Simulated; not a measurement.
Run on Ca2CrN3 (P-1, 12 atoms in the cell): relaxation of cell and atoms.

Method of the run: PBEsol, default PAW files made with PBE (plane waves).

```
CELL_PARAMETERS angstrom
      5.55650     0.00000     0.00000
      2.51035     5.13992     0.00000
      2.36936     0.94660     5.79105
ATOMIC_POSITIONS crystal
  Cr 0.14697 0.44012 0.80981
  Cr 0.85303 0.55988 0.19019
  Ca 0.58797 0.68437 0.67601
  Ca 0.41203 0.31563 0.32399
  Ca 0.15483 0.95071 0.19622
  Ca 0.84517 0.04929 0.80378
  N  0.39410 0.13190 0.75330
  N  0.60590 0.86810 0.24670
  N  0.09490 0.67180 0.57250
  N  0.90510 0.32820 0.42750
  N  0.19010 0.60400 0.00740
  N  0.80990 0.39600 0.99260
```
Moments meant for the start (each program seeds them in its own way; μB, in the order of the atoms Cr Cr Ca Ca Ca Ca N N N N N N): 3.0 3.0 0.0 0.0 0.0 0.0 0.0 0.0 0.0 0.0 0.0 0.0.

Reference input (self-consistent single point, DFT, PBEsol, plane waves, default PAW files made with PBE): basis.ecutwfc = 420 eV; kpoints.mp_grid.grid = 3 3 3; kpoints.mp_grid.shift = 0.5 0.5 0.5; hamiltonian.xc = pbesol; hamiltonian.pseudopotentials = {kind: paw} (the program's default PAW files); magnetization.spin_polarized = true; scf.occupations.method = cold; scf.occupations.width = 0.2 eV. This run's input differs from it in these lines:

Input:
```diff
@@ -20,3 +20,3 @@
 basis:
-  ecutwfc: 420.0
+  ecutwfc: 250.0
 kpoints:
@@ -30,2 +30,4 @@
   occupations: { method: cold, width: 0.2 }
+relax:
+  cell: {}
 output:
```

Output (repeated stretches shortened):

```
   [... SCF lines of the steps left out ...]
relax step   1: F+E_penalty+E_count = -16147.75172755 eV  Δ(F+E_penalty+E_count) = +0.000e0 eV  max|allowed force component| = 1.106e0 eV/Å  Δτ_max = 0.0000 Å  P = -4.496 GPa  Ω = 165.392 Å³  (21 SCF iters, dr2 threshold 1.00e-7 eV, accepted)
relax step   2: F+E_penalty+E_count = -16149.60134500 eV  Δ(F+E_penalty+E_count) = -1.850e0 eV  max|allowed force component| = 5.987e-1 eV/Å  Δτ_max = 0.0563 Å  P = +7.489 GPa  Ω = 158.760 Å³  energy of the carried Pulay correction = +1.939e0 eV  [...]
   [... lines left out ...]
relax step  25: F+E_penalty+E_count = -16147.98039949 eV  Δ(F+E_penalty+E_count) = -6.236e-3 eV  max|allowed force component| = 2.455e-3 eV/Å  Δτ_max = 0.0006 Å  P = -0.010 GPa  Ω = 160.736 Å³  energy of the carried Pulay correction = +6.218e-3 eV  [...]
relax step  26: F+E_penalty+E_count = -16147.97070557 eV  Δ(F+E_penalty+E_count) = +9.694e-3 eV  max|allowed force component| = 9.150e-3 eV/Å  Δτ_max = 0.0000 Å  P = -0.001 GPa  Ω = 160.736 Å³  stress off target by 4.22e-2 GPa  SCF on the basis [...]
basis re-selected at this cell: Δ(F+E_penalty+E_count) = +9.694e-3 eV, ΔP = +0.008 GPa vs the last step
the relaxation is at rest under the 2 symmetry operations that the run kept from its start: a minimum is not shown …
the relaxation's final electronic state is not compared with the one that a single-point calculation of its input finds at the relaxed geometry …
   [... lines left out ...]
Absolute magnetization: 0.0000 μB (∫|ρ↑−ρ↓|, with the PAW one-centre terms)
Free energy (F): -16147.970705 eV
Fermi energy:    10.606725 eV
Smearing:        width narrowed from 0.2000 eV (input) to 0.1050 eV after iteration 9, whose occupations did not sum to the number of electrons (Fermi level in …
  cell:  # Å, volume = 160.7357 Å³
   [... lines left out ...]
    - { symbol: N, position: [0.09166371655687727, 0.6736119713580317, 0.5725732318251138] }
    - { symbol: N, position: [0.908336283443123, 0.3263880286419683, 0.4274267681748861] }
    - { symbol: N, position: [0.19074602865737691, 0.6003576121271789, 0.005397254475367843] }
    - { symbol: N, position: [0.8092539713426237, 0.3996423878728208, 0.9946027455246318] }
```

The run converged.  The full log also holds: “iter 10 did not close the SCF: its close was put off for a magnetic moment that had not settled (scf_convergence_deferred on its scf_iter line)”. The full log also holds: “iter 9 did not close the SCF: its close was put off for a magnetic moment that had not settled (scf_convergence_deferred on its scf_iter line)”.

Summary of the result:
```
Quantity                                                                                                             Result
------------------------------------------------  -------------------------------------------------------------------------
Free energy E − TS (on the zero of these files)                                                              -16147.9707 eV
Top of the valence band (on the code's own zero)                                                                   10.13 eV
Gap on the k-point mesh                                                                                             0.80 eV
Pressure                                                                                                           0.00 GPa
Largest force (vector length)                                                                                    0.010 eV/Å
Size of the cell's spin moment                                                                                      0.00 μB
Final cell                                        a = 5.487 Å, b = 5.676 Å, c = 6.279 Å, α = 72.53°, β = 67.83°, γ = 64.08°
Final volume per atom                                                                                              13.39 Å³
Relaxation steps                                                                                                         26
```

The starting cell comes from a database of published, mostly measured structures (it also holds non-ambient and calculated ones), without a prior relaxation at this level. The starting moments vanished: the run ended non-magnetic, which need not be the lowest state. The program warned that a starting moment was not kept. The program's pressure includes its estimate of the finite-basis (Pulay) stress. Without the estimate this run gives -46.92 GPa. The cutoff lies below the one recommended for these files. The shifted mesh does not hold Γ, so a gap read on it misses any band edge there.

Cost on one core of a shared machine: roughly 8 min.
